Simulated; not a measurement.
Functionals compared on the (100) surface of TaAs in its 1x1 cell (cut with top plane 2 As + 2 Ta, bottom plane 2 As + 2 Ta), outermost plane spacing 1.73 Å in the ideal cut, in the program (plane waves, PAW). The structure was relaxed with PBE; the other rows are single points on it, each with its references at the same level. Cutoff 420 eV (500 eV for r2SCAN).

Slab: 28 atoms, As14Ta14, 10.4 Å thick at the start (thin: gaps and levels are the slab's own); k 11x4x1, smearing 0.1 eV, dipole-corrected; all atoms relaxed; start symmetry kept, larger cells not searched; no spin, no spin-orbit, no U. These notes are the PBE run's.

| functional | surface energy (J/m²) | work function of the top face (eV) | rough cost of the single point |
|---|---|---|---|
| PBE | 2.25 | 4.64 | – |
| LDA | 2.71 | 4.90 | very roughly 7 core-minutes |
| PBEsol | 2.57 | 4.71 | around 8 core-minutes (rough) |
| RPBE | [?] | [?] | around 9 core-minutes (rough) |
| r2SCAN | 2.44 | 4.76 | about 18 core-minutes (a rough figure) |

Complete the blanks.


- RPBE, surface energy (J/m²): 2.05
- RPBE, work function of the top face (eV): 4.52

The program is a code for electronic structure.
